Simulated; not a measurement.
**A computed series for VSi2: element substitutions**

Start from VSi2 (space group P6_222, No. 180).

```
CELL_PARAMETERS angstrom
      4.56609     0.00000     0.00000
     -2.28304     3.95435     0.00000
      0.00000     0.00000     6.36618
ATOMIC_POSITIONS crystal
  V  0.50000 0.00000 0.00000
  V  0.50000 0.50000 0.33333
  V  0.00000 0.50000 0.66667
  Si 0.16284 0.32568 0.00000
  Si 0.83716 0.16284 0.33333
  Si 0.67432 0.83716 0.66667
  Si 0.83716 0.67432 0.00000
  Si 0.16284 0.83716 0.33333
  Si 0.32568 0.16284 0.66667
```

Each row replaces one element on all its sites; cell and atoms are relaxed.

Computed with DFT with PBE, PAW potentials and a 420 eV plane-wave cutoff, no SOC.

```json
[
 {"case": "base", "density": "4.64 g/cm³", "shortest interatomic distance": "4.691 bohr"},
 {"case": "V → Sc", "density": "3.32 g/cm³", "shortest interatomic distance": "4.836 bohr"},
 {"case": "Si → Mo", "density": "8.74 g/cm³", "shortest interatomic distance": "5.125 bohr"},
 {"case": "Si → Mn", "density": "(withheld)", "shortest interatomic distance": "4.687 bohr"}
]
```

Question: Complete the table.

Answer: 
- Si → Mn, density: 7.33 g/cm³

Other magnetic orders, which the real material may have, were not ruled out. Whether these cells are dynamically stable was not tested. As relaxed here, ScSi2, VMo2 and Mn2V are hypothetical phases, made by substitution in the VSi2 cell. Starting moments died away, wholly or in part, for the base, Si → Mo and Si → Mn; another magnetic solution may exist. Spin-polarised in the final run: Mn2V, which is ferrimagnetic with the V moments opposite to those of Mn; the other runs are not. An odd electron count without spin: ScSi2, VSi2 and VMo2. ScSi2 has a high density of states at the Fermi level and may be magnetic at this level.
